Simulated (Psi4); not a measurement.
Psi4 1.11, B3LYP/def2-svp, scf_type pk: NMP (CN1CCCC1=O), 16 atoms. The geometry is a generated start, not checked to be a minimum at this level.

```
Item                                              Value
-----------------------  ------------------------------
task                                             energy
method                                            b3lyp
basis                                          def2-svp
memory                                             7 GB
e_convergence                                     1e-08
d_convergence                                     1e-07
guess                    auto, which took SAD (default)
diis_max_vecs                              10 (default)
scf_initial_accelerator                 adiis (default)
dft_radial_points                          75 (default)
dft_spherical_points                      302 (default)
basis functions                                     143
grid points                                      336528
```

```xyz
16

C      2.0788    -0.3572     0.3114
N      0.6657    -0.1618     0.1519
C      0.1319     0.7454    -0.8348
C     -1.3482     0.8609    -0.4518
C     -1.6299    -0.4462     0.2873
C     -0.2684    -0.8734     0.8181
O     -0.0426    -1.7043     1.6683
H      2.5754     0.5965     0.5089
H      2.5157    -0.8067    -0.5864
H      2.2232    -1.0276     1.1582
H      0.2577     0.3338    -1.8446
H      0.6533     1.7062    -0.7905
H     -1.4923     1.7071     0.2208
H     -1.9874     1.0012    -1.3215
H     -2.3518    -0.3474     1.0948
H     -1.9813    -1.2264    -0.3901
```

The reference run uses exact four-centre integrals (scf_type = pk). Each setting ran once; only counts and results are compared.

Settings tried, all else as in the reference:
- scf_type = dfdirj+cosx, cosx_radial_points_final = 25, cosx_spherical_points_final = 50
- scf_type = cd, cholesky_tolerance = 1e-06
- scf_type = dfdirj+snlink
- scf_type = dfdirj+cosx, cosx_radial_points_final = 50, cosx_spherical_points_final = 194
- scf_type = cd, cholesky_tolerance = 0.01
- scf_type = dfdirj+cosx
- scf_type = mem_df
- scf_type = cd, cholesky_tolerance = 0.0001 (default)
- scf_type = dfdirj+link
- scf_type = dfdirj+cosx, cosx_radial_points_final = 75, cosx_spherical_points_final = 302
- scf_type = cd, cholesky_tolerance = 1e-05
- scf_type = cd, cholesky_tolerance = 0.001

### Question
Which of these stay within 0.10 meV/atom in energy of the reference run?

### Answer
Within it: scf_type = cd, cholesky_tolerance = 1e-06; scf_type = dfdirj+cosx, cosx_radial_points_final = 25, cosx_spherical_points_final = 50. At the edge (between 0.75 and 1.33 times the tolerance): scf_type = mem_df. Outside: scf_type = cd, cholesky_tolerance = 1e-05; scf_type = dfdirj+cosx, cosx_radial_points_final = 75, cosx_spherical_points_final = 302; scf_type = dfdirj+cosx, cosx_radial_points_final = 50, cosx_spherical_points_final = 194; scf_type = dfdirj+link; scf_type = dfdirj+snlink; scf_type = dfdirj+cosx; scf_type = cd, cholesky_tolerance = 0.01; scf_type = cd, cholesky_tolerance = 0.0001 (default); scf_type = cd, cholesky_tolerance = 0.001.

| setting | energy against the reference |
|---|---|
| scf_type = cd, cholesky_tolerance = 1e-06 | −0.017 meV/atom |
| scf_type = dfdirj+cosx, cosx_radial_points_final = 25, cosx_spherical_points_final = 50 | +0.053 meV/atom |
| scf_type = mem_df | −0.11 meV/atom |
| scf_type = cd, cholesky_tolerance = 1e-05 | −0.21 meV/atom |
| scf_type = dfdirj+cosx, cosx_radial_points_final = 75, cosx_spherical_points_final = 302 | −0.23 meV/atom |
| scf_type = dfdirj+cosx, cosx_radial_points_final = 50, cosx_spherical_points_final = 194 | −0.23 meV/atom |
| scf_type = dfdirj+link | −0.23 meV/atom |
| scf_type = dfdirj+snlink | −0.24 meV/atom |
| scf_type = dfdirj+cosx | −0.25 meV/atom |
| scf_type = cd, cholesky_tolerance = 0.01 | −0.97 meV/atom |
| scf_type = cd, cholesky_tolerance = 0.0001 (default) | −1.8 meV/atom |
| scf_type = cd, cholesky_tolerance = 0.001 | −5.1 meV/atom |

Total energies are compared; such shifts often cancel in part in energy differences. The DFDIRJ builders fit J, which adds its shift to that of exchange. The coarsest COSX grid (25 radial, 50 spherical points) falls within the tolerance only because its grid error happens to offset the J-fit shift; the finer grids and LinK agree on −0.23 meV/atom. Psi4 runs the final COSX grid once, on the density of the start grid. Also tried and not ranked: scf_type = direct (same energy as a listed run). The tolerance is a choice made for this comparison.
